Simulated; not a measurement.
Consider the following.

```
CELL_PARAMETERS angstrom
      0.00000     2.87060     2.87060
      2.87060     0.00000     2.87060
      2.87060     2.87060     0.00000
ATOMIC_POSITIONS crystal
  Cd 0.00000 0.00000 0.00000
  S  0.25000 0.25000 0.25000
```

Computed with r2SCAN with spin-orbit coupling, rigid bands (plane waves, PAW). Condition of this run: hydrostatic pressure 5 GPa (the target of the relaxation). Cell: cell and atoms relaxed with r2SCAN, then loaded as said.

Q: What conductivity effective mass do dilute electrons have at 300 K?

A: 0.173 mₑ.

Q: What conductivity effective mass do dilute holes have at 300 K?

A: 0.88 mₑ.

Q: And the band gap?

A: 1.69 eV at this level; semilocal functionals usually fall short of the measured gap.

Rigid bands, one relaxation time for all states, no polarons.

CdS under load (space group F-43m) is not the form stable at room temperature and pressure; it is a metastable, high-pressure, high- or low-temperature or hypothetical form.
